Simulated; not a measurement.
CuCl (zinc blende, F-43m), quasi-harmonic lattice dynamics with PBEsol. Dynamical quadrupoles are not included in the interpolation of the phonons between the solved wave vectors.

| T (K) | α_L (10⁻⁶/K) | C_P (J/mol/K) | bulk modulus B_T (GPa) | γ |
|---|---|---|---|---|
| 50 | -4.8 | 20.6 | ___ | -0.92 |
| 100 | 2.1 | 34.2 | 56.5 | 0.23 |
| 200 | 9.7 | 44.8 | 51.1 | 0.75 |
| 250 | 12.0 | 46.7 | 48.5 | 0.85 |
| 300 | 14.0 | 48.0 | 46.1 | 0.92 |
| 350 | 16.0 | 48.9 | 43.8 | 0.99 |
| 450 | 20.1 | 50.3 | ___ | 1.11 |
| 500 | 22.3 | 50.9 | 37.7 | 1.18 |

### Question
Fill in the missing entries.

### Answer

- 50, bulk modulus B_T (GPa): 59.0
- 450, bulk modulus B_T (GPa): 39.7

The crystal is held in this phase throughout; melting and phase transitions are not modelled.

The PAW data sets were generated under PBE and serve the other functionals too.
